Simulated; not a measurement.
wurtzite ZnS, (10-10) cell (ZnS held in this type, which need not be the stable form), on its own PBE lattice.

```yaml
crystal:
  lattice:
    - [3.84516, 0.00000, 0.00000]
    - [0.00000, 6.30568, 0.00000]
    - [0.00000, 0.00000, 6.65977]
  atoms:
    - { symbol: Zn, position: [0.00000, 0.00074, 0.00000] }
    - { symbol: S, position: [0.00000, 0.37526, 0.00001] }
    - { symbol: Zn, position: [0.50000, 0.50074, 0.16667] }
    - { symbol: S, position: [0.50000, 0.87526, 0.16666] }
    - { symbol: Zn, position: [0.50000, 0.00074, 0.50000] }
    - { symbol: S, position: [0.50000, 0.37526, 0.50001] }
    - { symbol: Zn, position: [0.00000, 0.50074, 0.66667] }
    - { symbol: S, position: [0.00000, 0.87526, 0.66666] }
```

Values marked by level come from PBE (plane waves to 420 eV, PAW); r2SCAN (plane waves to 500 eV, PAW); PBE with spin-orbit coupling (plane waves to 420 eV, PAW); HSE06 (plane waves to 420 eV, PAW); HSE06 with spin-orbit coupling (plane waves to 420 eV, PAW). Geometries and values that name no level are of the first. Values not marked SOC have no spin–orbit coupling; PBE gaps are too small against experiment. Its k-point mesh 8×5×5, Fermi–Dirac width 0.01 eV. HSE06 ran on meshes of its own (5×3×3); its edges and gaps are taken over the mesh and over extra points off it, mostly where PBE has its edges.

All levels ran on one geometry.

| level | mesh | gap (eV) | valence edge over the mean potential (eV) | conduction edge (eV) |
|---|---|---|---|---|
| PBE | 8×5×5 | 2.08 | 2.20 | 4.28 |
| r2SCAN | 8×5×5 | 2.64 | 1.92 | 4.56 |
| HSE06 | 5×3×3 | 3.29 | 1.47 | 4.77 |
| PBE+SOC | 8×5×5 | 2.06 | 2.22 | 4.28 |
| HSE06+SOC | 5×3×3 | 3.27 | 1.50 | 4.77 |
